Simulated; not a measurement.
# Ni3Sn2S2: pressure series

Start from Ni3Sn2S2 (space group R-3m, No. 166; a = 5.4243 Å, c = 13.0309 Å (hexagonal axes); non-magnetic).

Cell and atoms are relaxed at each pressure.

Level of theory: PBEsol, no SOC.

```csv
case,density,c/a ratio
base,7.17 g/cm³,2.402
pressure −2 GPa,6.99 g/cm³,2.390
pressure −1 GPa,7.08 g/cm³,2.396
pressure 0.3 GPa,7.19 g/cm³,2.404
pressure 0.7 GPa,7.22 g/cm³,2.406
pressure 1.5 GPa,7.29 g/cm³,2.411
pressure 3 GPa,7.40 g/cm³,2.419
pressure 5 GPa,7.54 g/cm³,2.429
pressure 7.5 GPa,7.70 g/cm³,2.440
pressure 10 GPa,7.84 g/cm³,2.450
```

Load acts through the strain it causes; cell and atoms are relaxed under it. Whether these cells are dynamically stable was not tested. Competing high-pressure phases were not computed. Seeded moments were not kept for the base. All final runs are without spin polarisation.
